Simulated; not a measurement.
# A computed series for Ta: response to strain

Consider Ta in the bcc (W type) structure (space group Im-3m, No. 229; relaxed with 0.1 eV smearing).

```xyz
1
Lattice="-1.6270 1.6270 1.6270 1.6270 -1.6270 1.6270 1.6270 1.6270 -1.6270" Properties=species:S:1:pos:R:3 pbc="T T T"
Ta     0.0000     0.0000     0.0000
```

Cartesian axes are those of the cell as printed.

Strains are applied to the cell and any free atomic positions relax.

Method: LDA/PAW, spin-orbit coupling left out.

Notes on the quantities. energy relative to the base: free energy F.

| change | energy relative to the base | shortest interatomic distance |
|---|---|---|
| base | 0 meV/atom | 5.325 bohr |
| tensor shear ε_xy = +0.57 % | +0.5 meV/atom | 5.305 bohr |
| tensor shear ε_xy = +2.00 % | +6.0 meV/atom | … |
| tensor shear ε_xy = +1.71 % | +4.4 meV/atom | 5.265 bohr |
| tensor shear ε_xy = +0.86 % | +1.1 meV/atom | 5.295 bohr |
| tensor shear ε_xy = +0.29 % | +0.1 meV/atom | 5.315 bohr |
| tensor shear ε_xy = +1.14 % | … | 5.285 bohr |
| tensor shear ε_xy = +1.43 % | +3.1 meV/atom | 5.275 bohr |

Problem. What belongs in the blanks?

Solution. 
- tensor shear ε_xy = +2.00 %, shortest interatomic distance: 5.255 bohr
- tensor shear ε_xy = +1.14 %, energy relative to the base: +1.9 meV/atom

No phonon test of stability was made. All final runs are without spin polarisation.
